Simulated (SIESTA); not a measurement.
**Short convergence ladders for a (100) slab of CoF2 (cut from a parent of space group no. 136; 6 atoms in the cell)**

```xyz
6
Lattice="4.6203 0.0000 0.0000 0.0000 3.1832 0.0000 0.0000 0.0000 18.1181" Properties=species:S:1:pos:R:3 pbc="T T T"
Co     0.0000     0.0000    10.2141
Co     2.3102     1.5916     7.9040
F      1.4061     0.0000     7.0000
F      3.2142     0.0000     8.8080
F      3.7163     1.5916    11.1181
F      0.9040     1.5916     9.3101
```
Moments meant for the start (each program seeds them in its own way; μB, in the order of the atoms Co Co F F F F): 3.0 3.0 0.0 0.0 0.0 0.0.

Base method: SIESTA with LDA PW92, numerical atomic orbitals DZP, PseudoDojo LDA standard norm-conserving potentials (rewritten from UPF to PSML).

Base settings: XC.functional = LDA; XC.authors = PW92; potentials = PseudoDojo LDA standard; PAO.BasisSize = DZP; PAO.EnergyShift = 0.005 Ry; MeshCutoff = 350 Ry; kgrid.MonkhorstPack = 3 4 1; OccupationFunction = FD; ElectronicTemperature = 10 meV; Spin = polarized.

**The vacuum**

The mesh stays at the base's, so the ladder's end is converged at best in this setting alone.

Only quantities that move along the ladder and can be compared are tabulated; forces are left out, as grid noise moves with the cell.

```tsv
vacuum between outermost atoms (Å)	free energy less the last step's (meV/atom)
3.0	-16.04
4.0	-1.46
5.0	-0.28
6.0	-0.06
7.0	0.00
8.0	0.00
10.0	0.00
12.0	0.01
14.0	0.01
17.0	0.00
20.0	0.01
25.0	0.03
30.0	0.00
```

Smallest vacuum between outermost atoms (Å) that holds the free energy within 2 meV/atom of the last step, with all finer ones: 4.0; the step before is off by 16 meV/atom.

**The k-point mesh**

Only quantities that move along the ladder and can be compared are tabulated.

```csv
kgrid.MonkhorstPack,free energy less the last step's (meV/atom),largest difference of a force vector from the last step's (eV/Å)
2 2 1,4.05,0.258
2 3 1,3.60,0.050
3 4 1,-0.18,0.065
4 5 1,-0.08,0.008
4 6 1,0.32,0.020
5 7 1,0.04,0.010
5 8 1,-0.15,0.006
6 9 1,0.05,0.004
7 10 1,0.00,0.008
8 12 1,0.01,0.003
10 14 1,-0.01,0.000
12 17 1,0.00,0.000
13 19 1,0.00,0.000
16 23 1,0.00,0.000
18 27 1,0.00,0.000
```

Coarsest kgrid.MonkhorstPack that holds the free energy within 2 meV/atom of the last step, with all finer ones: 3 4 1; the step before is off by 3.6 meV/atom.

Coarsest kgrid.MonkhorstPack that holds the forces within 0.005 eV/Å of the last step, with all finer ones: 8 12 1; the step before is off by 0.008 eV/Å.

Two neighbours can agree and both be off: 2 2 1 and 2 3 1 differ by 0.46 meV/atom in the free energy, yet lie about 3.6 meV/atom from the last step.

On the base run: the starting cell comes from a database of computed structures (which also holds hypothetical and non-ambient phases and stackings), without a prior relaxation at this level. The slab is cut from that crystal, and its faces are unrelaxed. Its lattice was rescaled by up to half a per cent. The start is ferromagnetic, whereas bulk CoF2 is an antiferromagnet at low temperature; other orders were not searched systematically. Values carry the incompleteness of an atom-centred basis. In the base run, forces exceed 1 eV/Å. Bulk CoF2 is an insulator, but LDA without a U can leave such compounds without a gap, and the k-point ladder then reflects that false metal. Without a gap this mesh is coarse (it stands for a supercell whose shortest in-plane vector is 13 Å).

Left out of this page: 1 run of the series outside the window shown, repeating another row's setting, or not comparable.
